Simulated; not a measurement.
What tensor shear ε_xy = +0.29 % does to BP

Base system: BP in the zinc blende structure (space group F-43m, No. 216; a = 4.5484 Å). Axes: x, y, z lie along the cube axes.

Perturbation: a pure shear with ε_xy = ε_yx = 0.0029, atoms relaxed at fixed cell.

Calculations: DFT with PBE, PAW potentials and a 420 eV plane-wave cutoff, scalar-relativistic without spin-orbit coupling. k-mesh 12×12×12 (Γ-centred); smearing 0.05 eV (Fermi–Dirac).

- Volume per atom: 11.76 Å³ (base 11.76 Å³)
- Space group: Imm2 (No. 44) (base F-43m (No. 216))
- Shortest interatomic distance: 1.967 Å (base 1.969 Å)
- Energy relative to the base (free energy F): +0.2 meV/atom
- Band gap: 1.22 eV (base 1.25 eV)
- Gap character: indirect, Γ → k = (0.417, 0.417, 0) in the run's primitive reciprocal basis
- Valence-band top at Γ (three highest levels, from the VBM): 0.00, -0.02, -0.05 eV (base 0.00, 0.00, 0.00 eV)
- Valley order (the lowest conduction-band minima on the path, energy above the VBM, named in the base's zone): a point along [001], about 1.1 Å⁻¹ from Γ 1.24 eV; a point along [010], about 1.1 Å⁻¹ from Γ 1.24 eV (base a point along ⟨100⟩, about 1.2 Å⁻¹ from Γ 1.25 eV)
- Stress (xx, yy, zz, yz, xz, xy; compression positive): (0.01, 0.01, 0.00, 0.00, 0.00, -1.07) GPa

Final structure:

```
BP
1.0
    0.00660     2.27418     2.27418
    2.27418     0.00660     2.27418
    2.28078     2.28078     0.00000
B P
1 1
Direct
  0.00024   0.00024   0.99976
  0.24976   0.24976   0.25024
```

The cells carry an imposed strain or load. Stability against distortions was not tested. k-point labels follow each cell's own Brillouin zone.
